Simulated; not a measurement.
Consider a periodic stack without vacuum, HfSiO4 (1 0 0) on silicon (1 1 1), 2 anions of the cut taken off so that formal charges cancel (film strained to the substrate, started from cuts of the bulks and a machine-learned relaxation; slabs Si60 and Hf12Si12O54, which can lie off the formulas): substrate slab Si60, film Hf12Si12O54, surface cells [[-3, 3], [-1, -1]] and [[0, 2], [-1, 0]], film strained by -3.5 and +0.8 %, outermost planes Si/Si and O/O as cut, which need not be the usual terminations and can put a slab off its formula. Its start:

```xyz
138
Lattice="11.6036 0.0000 0.0047 0.0000 6.6994 0.0194 0.3341 2.3144 27.0132" Properties=species:S:1:pos:R:3 pbc="T T T"
Si     9.6930     3.7820     1.6008
Si     5.9428     3.6943     1.3323
Si     7.7140     0.4313     1.6204
Si     1.7815     3.8174     1.2017
Si     4.0660     0.1766     1.2846
Si    11.5233     0.4082     1.4130
Si     9.4567     5.9461     0.7542
Si     6.2660     5.7518     0.1649
Si     7.9267     2.5497     0.7395
Si     1.9356     6.0883     0.6958
Si     4.4338     2.2737     0.2567
Si    11.4430     2.6185     0.5907
Si     9.6930     1.4452     4.6509
Si     5.7787     1.4649     4.5815
Si     7.7207     4.7844     4.6452
Si     1.9640     1.4466     4.4832
Si     3.8655     4.7997     4.5044
Si    11.6512     4.7938     4.5972
Si     9.6848     3.6931     3.9226
Si     5.8150     3.6922     3.7395
Si     7.7337     0.3384     3.9361
Si     1.9450     3.6764     3.6682
Si     3.9089     0.3262     3.6709
Si    11.6031     0.3344     3.7730
Si     9.6710     5.8876     7.7828
Si     5.7718     5.8911     7.7496
Si     7.7161     2.5382     7.7627
Si     1.9275     5.9024     7.7586
Si     3.8473     2.5576     7.7416
Si    11.6165     2.5412     7.7714
Si     9.6748     1.4289     7.0024
Si     5.7747     1.4384     6.9563
Si     7.7198     4.7768     6.9989
Si     1.9340     1.4345     6.9161
Si     3.8490     4.7853     6.9256
Si    11.6126     4.7811     6.9754
Si     9.6579     3.6241    10.8888
Si     5.7845     3.6184    10.9482
Si     7.6889     6.9733    10.8896
Si     1.9167     3.6513    10.9614
Si     3.8498     6.9923    10.9037
Si    11.5646     6.9756    11.0136
Si     9.6518     5.8701    10.1509
Si     5.7657     5.8568    10.1137
Si     7.7110     2.5137    10.1207
Si     1.9019     5.8845    10.1518
Si     3.8426     2.5339    10.1256
Si    11.6024     2.5104    10.1540
Si     9.3483     1.3929    14.0968
Si     5.7265     1.3217    14.2798
Si     7.8469     4.7151    14.0375
Si     1.9899     1.3835    14.0022
Si     3.9365     4.7071    14.0032
Si    11.5157     4.6983    14.2708
Si     9.7056     3.5678    13.2200
Si     5.8205     3.5078    13.3346
Si     7.5599     6.9142    13.2297
Si     1.8961     3.6734    13.3496
Si     3.8977     6.9288    13.2455
Si    11.5010     6.9091    13.4154
Hf    10.6158     4.7338    20.8022
Hf     4.8690     4.7295    20.8537
Hf     0.4670     8.0839    20.8326
Hf     6.2915     8.0802    20.8488
Si     0.4887     4.7554    17.3966
Si     6.2029     4.7662    17.4573
Si     1.9108     4.7315    20.8906
Si     7.7456     4.7329    20.8791
O      3.7945     2.6548    17.5775
O      9.5783     2.6751    17.6357
O     11.0221     4.7615    18.6371
O      5.2378     4.7499    18.8044
O      0.8549     3.5065    20.8868
O      6.6885     3.4969    20.9078
O     11.2041     4.7436    16.0193
O      5.0205     4.7747    16.3249
O      1.5664     3.5424    17.4875
O      7.2552     3.5179    17.5126
O      8.5028     4.8337    15.5480
O      1.5640     5.9718    17.4669
O      7.2536     6.0135    17.5399
O     11.7033     8.1222    16.3470
O      5.7819     8.0967    16.1059
Hf     1.9090     8.1089    17.4447
Hf     7.7988     8.1160    17.4749
Hf     3.3898     4.7544    17.6360
Hf     9.0737     4.7653    17.4688
Si     3.3903     8.0813    20.8492
Si     9.1766     8.0827    20.8842
Si    10.6337     8.1170    17.5453
Si     4.8199     8.1047    17.4676
O      0.8590     5.9599    20.9043
O      6.6856     5.9659    20.9182
O      2.5544     8.1534    15.5445
O      8.5405     8.1890    15.5656
O      3.7872     6.8596    17.5923
O      9.5738     6.8608    17.6273
O      2.3142     8.0883    19.6475
O      8.0984     8.0905    19.6707
O      4.4465     6.8427    20.8776
O     10.2219     6.8355    20.8833
O     11.6600     8.0987    18.8241
O      5.9112     8.1051    18.6856
O      4.4506     2.6173    20.8634
O     10.2178     2.6334    20.8735
O      2.9874     4.7412    19.6813
O      8.7894     4.7447    19.6372
Si     0.5250     4.7456    24.4009
Si     6.2561     4.6889    24.2983
O      3.7723     2.5947    24.3015
O      9.6141     2.5838    24.2782
O     11.4716     4.8384    25.8834
O      5.1218     4.6168    25.5287
O     11.0119     4.7098    23.2268
O      5.2063     4.7168    23.0421
O      1.5901     3.5068    24.2692
O      7.2965     3.4516    24.2025
O      3.0007     4.7114    22.1017
O      8.8294     4.7270    22.0921
O      1.6090     5.9495    24.1663
O      7.2696     5.9511    24.2576
O     11.6754     8.0841    22.9501
O      5.8806     8.0600    23.0569
Hf     1.9109     8.0705    24.1393
Hf     7.8009     8.0515    24.2405
Hf     3.3662     4.7193    24.1126
Hf     9.1228     4.7036    24.2356
Si    10.6988     8.0492    24.2759
Si     4.8470     8.0708    24.3108
O      2.3514     8.0805    22.1078
O      8.1233     8.0693    22.1281
O      3.7990     6.8271    24.3643
O      9.6077     6.8194    24.2604
O      8.1426     7.9571    26.3756
O     11.8878     8.0188    25.3908
O      5.8966     8.1254    25.5752
O      3.2680     5.3354    27.1951
O      8.7243     4.6642    26.1614
```

The start was prepared with a machine-learned potential, and the result is one local minimum, with the in-plane cell held and forces under 0.04 eV/Å; the film can end far from its bulk form.

Method: PBE (plane waves to 420 eV, PAW). No spin–orbit coupling; the runs are not spin-polarised; PBE gaps are too small against experiment. Its k-point mesh 2×4×1, Fermi–Dirac width 0.05 eV.

Task: Predict the relaxed interface.

Result: 
```
Property                                                                                    Value
--------------------------------------------------------------------------------  ---------------
interface area                                                                            77.7 Å²
period                                                                                    26.55 Å
heights between the nearest atoms of the two slabs at the two interfaces          1.17 and 0.40 Å
O–Si contacts across the interfaces within 1.22 times the sum of covalent radii   13, mean 1.72 Å
Hf–Si contacts across the interfaces within 1.22 times the sum of covalent radii   4, mean 3.23 Å
```
